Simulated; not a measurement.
**Sensitivity of a calculation on MgSiN2 (Pna2_1, 16 atoms in the cell) to its settings**

```yaml
crystal:
  lattice:
    - [5.26408, 0.00000, 0.00000]
    - [0.00000, 6.45461, 0.00000]
    - [0.00000, 0.00000, 4.97964]
  atoms:
    - { symbol: Mg, position: [0.58334, 0.87704, 0.98722] }
    - { symbol: Mg, position: [0.41666, 0.12296, 0.48722] }
    - { symbol: Mg, position: [0.91666, 0.37704, 0.48722] }
    - { symbol: Mg, position: [0.08334, 0.62296, 0.98722] }
    - { symbol: Si, position: [0.07003, 0.12545, 0.00043] }
    - { symbol: Si, position: [0.92997, 0.87455, 0.50043] }
    - { symbol: Si, position: [0.42997, 0.62545, 0.50043] }
    - { symbol: Si, position: [0.57003, 0.37455, 0.00043] }
    - { symbol: N, position: [0.60950, 0.84399, 0.41111] }
    - { symbol: N, position: [0.39050, 0.15601, 0.91111] }
    - { symbol: N, position: [0.89050, 0.34399, 0.91111] }
    - { symbol: N, position: [0.10950, 0.65601, 0.41111] }
    - { symbol: N, position: [0.54835, 0.40507, 0.34726] }
    - { symbol: N, position: [0.45165, 0.59493, 0.84726] }
    - { symbol: N, position: [0.95165, 0.90507, 0.84726] }
    - { symbol: N, position: [0.04835, 0.09493, 0.34726] }
```

Base run A: the program with PBE0, PAW files made with PBE, self-consistent single point.

Its settings: basis.ecutwfc = 30.9 Ry; kpoints.mp_grid.grid = 2 2 2; hamiltonian.xc = pbe0; hamiltonian.pseudopotentials = {kind: paw} (the program's default PAW files); scf.occupations.method = fixed.

The starting cell comes from a database of computed structures (which also holds hypothetical and non-ambient phases and stackings), without a prior relaxation at this level. Its lattice was rescaled by a random factor within 2.5 % of one. The program's pressure includes its estimate of the finite-basis (Pulay) stress.

ΔF is the free energy per atom less that of run A. A dash stands where there is no value to compare (another energy zero or no entropy term, no result, no spin, no clean gap, or a mesh too coarse for one). Absolute energies have different zeros for different potentials, functionals, Hubbard and dispersion terms and are not compared across them.

Runs:
- B: hamiltonian.xc: pbe0 → pbe [PBE]
- C: hamiltonian.xc: pbe0 → hse06 [HSE06]
- D: kpoints.mp_grid.grid: 2 2 2 → 1 1 1; kpoints.mp_grid.shift: default → 0.5 0.5 0.5
- E: scf.convergence.dr2_threshold: default (1e-07 eV) → 1e-06 eV
- F: scf.mixing.algorithm: default (the program chose MSR1) → anderson; scf.mixing.beta: default → 0.7
- G: scf.mixing.preconditioner: default (the program chose none) → kerker; scf.mixing.q_tf: default → 0.2
- H: scf.mixing.algorithm: default (the program chose MSR1) → msr1

| run | ΔF (meV/atom) | pressure (GPa) | largest force (eV/Å) | gap on the mesh (eV) | k-points |
|---|---|---|---|---|---|
| A | 0.00 | -0.18 | 0.050 | 6.291 | 8 |
| B | – | 5.13 | 0.206 | 4.172 | 8 |
| C | – | -0.12 | 0.051 | 5.547 | 8 |
| D | -10.8 | 0.39 | 0.880 | 8.078 | 1 |
| E | 0.00 | -0.18 | 0.050 | 6.291 | 8 |
| F | 0.00 | -0.18 | 0.050 | 6.291 | 8 |
| G | 0.00 | -0.18 | 0.050 | 6.291 | 8 |
| H | 0.00 | -0.18 | 0.050 | 6.291 | 8 |

Run B against A: The pressure goes from -0.18 to 5.13 GPa, the largest force goes from 0.050 to 0.206 eV/Å and the gap on the mesh goes from 6.291 to 4.172 eV.

Run D against A: The free energy goes down by 10.8 meV/atom, the pressure goes from -0.18 to 0.39 GPa, the largest force goes from 0.050 to 0.880 eV/Å and the gap on the mesh goes from 6.291 to 8.078 eV.

Keys are those of the program.
